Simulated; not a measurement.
The parent structure is ScAl₃ in the Cu3Au type structure (space group Pm-3m, No. 221; a = 4.0327 Å; relaxed with 0.1 eV smearing). Axes: x, y, z lie along the cube axes.

All numbers come from Kohn–Sham DFT with the LDA functional, run with PAW and 420 eV plane waves, scalar-relativistic without spin-orbit coupling.

Strains are applied to the cell and any free atomic positions relax.

One change was made to it. Results:

```tsv
quantity	base	after
energy relative to the base (free energy F)	0 meV/atom	+0.4 meV/atom
pressure (mean of the normal stresses, compression positive)	0.0 GPa	0.6 GPa
shortest interatomic distance	5.389 bohr	5.372 bohr
```

Problem. Which of these changes matches the shifts?
(A) uniaxial strain ε_zz = −2.40 %
(B) uniaxial strain ε_zz = −0.60 %
(C) uniaxial strain ε_zz = −1.20 %
(D) uniaxial strain ε_zz = −1.80 %

Solution. B, uniaxial strain ε_zz = −0.60 %. For comparison, the pressure in the other runs: uniaxial strain ε_zz = −2.40 % gives 2.5 GPa; uniaxial strain ε_zz = −1.80 % gives 1.8 GPa; uniaxial strain ε_zz = −1.20 % gives 1.2 GPa.

No phonon test of stability was made. The final runs are not spin-polarised.
